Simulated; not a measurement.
Take NbN in the rock salt structure (space group Fm-3m, No. 225; a = 4.422 Å; relaxed with 0.1 eV smearing) as the base. Axes: x, y, z lie along the cube axes.

Level of theory: PBE (PAW; 420 eV plane waves; spin-orbit coupling left out), earlier PAW set.

A first run, uniaxial strain ε_yy = +1.13 %, gives secant values C11 ≈ 600 GPa and C12 ≈ 140 GPa from its stress. A second run applies isotropic strain −1.90 %.

What does linear elasticity predict for the bulk modulus −ΔP/(ΔV/V₀) in the second run, and what does the run give?

Linear elasticity: (C11 + 2 C12)/3 = 290 GPa. The run gives 360 GPa; any difference comes from nonlinear terms at these strains and numerical noise.

No phonon test of stability was made. The final runs are not spin-polarised.
